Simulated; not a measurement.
Alloy series in TaC

Start from TaC in the rock salt structure (space group Fm-3m, No. 225).

```
CELL_PARAMETERS angstrom
      0.00000     2.22002     2.22002
      2.22002     0.00000     2.22002
      2.22002     2.22002     0.00000
ATOMIC_POSITIONS crystal
  C  0.00000 0.00000 0.00000
  Ta 0.50000 0.50000 0.50000
```

The other end (x = 1) is TaTe in the rock salt structure (space group Fm-3m, No. 225; a hypothetical phase, not in the database extracts checked): 22.23 Å³/atom, gap zero; this end may not be an ambient phase.

Te replaces a fraction x of C; each row is one arrangement (x, atoms in the cell, starting space group or random), with cell and positions relaxed within the starting symmetry. In the Pm-3m cell this symmetry fixes every atom's position, so only the volume could relax; distortions that break the symmetry could lower the energies.

The values are results of PBEsol (plane waves to 420 eV, PAW, without spin-orbit coupling), not measurements.

Notes on the quantities. mixing energy: to 0.01 eV only: unlike meshes or grids; against an end that may be hypothetical.

```json
[
 {"variant": "base", "mixing energy": "–", "volume per atom": "10.94 Å³"},
 {"variant": "x(Te) = 0.25, 8 atoms, Pm-3m", "mixing energy": "+1.10 eV/atom", "volume per atom": "14.12 Å³"},
 {"variant": "x(Te) = 0.25, 8 atoms, I4/mmm", "mixing energy": "…", "volume per atom": "…"},
 {"variant": "x(Te) = 0.333, 6 atoms, I4/mmm", "mixing energy": "+0.84 eV/atom", "volume per atom": "15.11 Å³"},
 {"variant": "x(Te) = 0.5, 8 atoms, I4_1/amd", "mixing energy": "+0.40 eV/atom", "volume per atom": "17.50 Å³"}
]
```

**Question.** What belongs in the blanks?

**Answer.** 
- x(Te) = 0.25, 8 atoms, I4/mmm, mixing energy: +0.83 eV/atom
- x(Te) = 0.25, 8 atoms, I4/mmm, volume per atom: 14.06 Å³

Each cell is one ordered arrangement of few atoms, which overstates ordering effects compared with a random alloy. No phonon test of stability was made. All final runs are without spin polarisation. An odd electron count without spin: TaC, TaTe and Ta3TeC2. TaTe and Ta2TeC have a high density of states at the Fermi level and may be magnetic at this level.

The program is a first-principles code.
